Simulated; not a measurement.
The starting structures come from a database of crystals and need not be the phases stable at ambient conditions.

 Where the default PAW files enter, the runs use the earlier of the program's two default sets.

Here is the system:

```xyz
20
Lattice="3.8085 0.0000 0.0000 -1.9042 3.2982 0.0000 0.0000 0.0000 31.1364" Properties=species:S:1:pos:R:3 pbc="T T T"
Zn     0.0000     0.0000    18.6818
Zn     1.9042     1.0994     6.2304
Zn     1.9042     1.0994    24.9091
Zn     0.0000     2.1988    21.7923
Zn     0.0000     0.0000     9.3409
Zn     0.0000     0.0000     0.0000
Zn     0.0000     2.1988    28.0258
Zn     1.9042     1.0994    15.5682
Zn     0.0000     2.1988     3.1167
Zn     0.0000     2.1988    12.4545
S      0.0000     0.0000     2.3383
S      0.0000     0.0000    21.0139
S      0.0000     2.1988    30.3548
S      0.0000     2.1988    14.7898
S      1.9042     1.0994    17.9034
S      0.0000     2.1988    24.1276
S      1.9042     1.0994     8.5625
S      0.0000     2.1988     5.4489
S      0.0000     0.0000    11.6761
S      1.9042     1.0994    27.2443
```

Space group of this cell: P3m1. The cell is taken as given.

Calculation: r2SCAN (plane waves, PAW).

The current runs along the normal of the first two printed vectors; no spin-orbit coupling. Scaled by the factor s: all lengths (ions clamped). Meshes 12×12×1 and 12×12 across the current in all rows.

| s | mean pressure (GPa) | band gap (eV) |
|---|---|---|
| 0.98 | 5.5 | ? |
| 1.00 | 0.1 | 2.72 |
| 1.02 | -4.0 | 2.44 |

**Question.** Take the slope of the band gap against ln s from the two given rows, extrapolate to s = 0.98, and say what the run there gives.

**Answer.** Slope = (2.44 − 2.72) / ln 1.02 = -14.1 eV. The line gives 2.72 + (-14.1) × ln 0.98 = 3.01 eV. The run gives 3.00 eV, which agrees with the line within the rounding of the tabulated gaps.
